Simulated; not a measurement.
A bare Ru wire along [0001], 31 atoms a period, off equilibrium:

```
CELL_PARAMETERS angstrom
     22.00000     0.00000     0.00000
      0.00000    20.50000     0.00000
      0.00000     0.00000     4.29000
ATOMIC_POSITIONS crystal
  Ru 0.25273 0.50000 0.00000
  Ru 0.31455 0.38509 0.00000
  Ru 0.31455 0.46170 0.50000
  Ru 0.31455 0.61491 0.00000
  Ru 0.37636 0.27019 0.00000
  Ru 0.37636 0.34679 0.50000
  Ru 0.37636 0.50000 0.00000
  Ru 0.37636 0.57660 0.50000
  Ru 0.37636 0.72981 0.00000
  Ru 0.43818 0.38509 0.00000
  Ru 0.43818 0.46170 0.50000
  Ru 0.43818 0.61491 0.00000
  Ru 0.43818 0.69151 0.50000
  Ru 0.50000 0.27019 0.00000
  Ru 0.50000 0.34679 0.50000
  Ru 0.50000 0.50000 0.00000
  Ru 0.50000 0.57660 0.50000
  Ru 0.50000 0.72981 0.00000
  Ru 0.56182 0.38509 0.00000
  Ru 0.56182 0.46170 0.50000
  Ru 0.56182 0.61491 0.00000
  Ru 0.56182 0.69151 0.50000
  Ru 0.62364 0.27019 0.00000
  Ru 0.62364 0.34679 0.50000
  Ru 0.62364 0.50000 0.00000
  Ru 0.62364 0.57660 0.50000
  Ru 0.62364 0.72981 0.00000
  Ru 0.68545 0.38509 0.00000
  Ru 0.68545 0.46170 0.50000
  Ru 0.68545 0.61491 0.00000
  Ru 0.74727 0.50000 0.00000
```

Method: PBE (plane waves to 420 eV, PAW). Mesh 1×1×14. No spin polarisation, so a magnetic state wasn't tested. One-dimensional cell, images about 11 Å apart. An idealised model, cut from the bulk lattice. Fermi–Dirac width 0.05 eV.

What forces act on the atoms (eV/Å, in the order given)?


| atom | Fx | Fy | Fz |
|---|---|---|---|
| Ru1 | 2.327 | 0.206 | 0.000 |
| Ru2 | 0.803 | 0.463 | 0.000 |
| Ru3 | -0.304 | 0.034 | 0.000 |
| Ru4 | 1.526 | -0.881 | 0.000 |
| Ru5 | 1.340 | 1.912 | 0.000 |
| Ru6 | -0.122 | -0.280 | 0.000 |
| Ru7 | -0.701 | 0.015 | 0.000 |
| Ru8 | -0.397 | 0.229 | 0.000 |
| Ru9 | 0.985 | -2.118 | 0.000 |
| Ru10 | -0.337 | -0.615 | 0.000 |
| Ru11 | -0.164 | -0.095 | 0.000 |
| Ru12 | -0.363 | 0.599 | 0.000 |
| Ru13 | -0.181 | 0.247 | 0.000 |
| Ru14 | 0.000 | 1.763 | 0.000 |
| Ru15 | 0.000 | -0.458 | 0.000 |
| Ru16 | 0.000 | 0.002 | 0.000 |
| Ru17 | 0.000 | 0.190 | 0.000 |
| Ru18 | 0.000 | -0.927 | 0.000 |
| Ru19 | 0.337 | -0.615 | 0.000 |
| Ru20 | 0.164 | -0.095 | 0.000 |
| Ru21 | 0.363 | 0.599 | 0.000 |
| Ru22 | 0.181 | 0.247 | 0.000 |
| Ru23 | -1.340 | 1.912 | 0.000 |
| Ru24 | 0.122 | -0.280 | 0.000 |
| Ru25 | 0.701 | 0.015 | 0.000 |
| Ru26 | 0.397 | 0.229 | 0.000 |
| Ru27 | -0.985 | -2.118 | 0.000 |
| Ru28 | -0.803 | 0.463 | 0.000 |
| Ru29 | 0.304 | 0.034 | 0.000 |
| Ru30 | -1.526 | -0.881 | 0.000 |
| Ru31 | -2.327 | 0.206 | 0.000 |
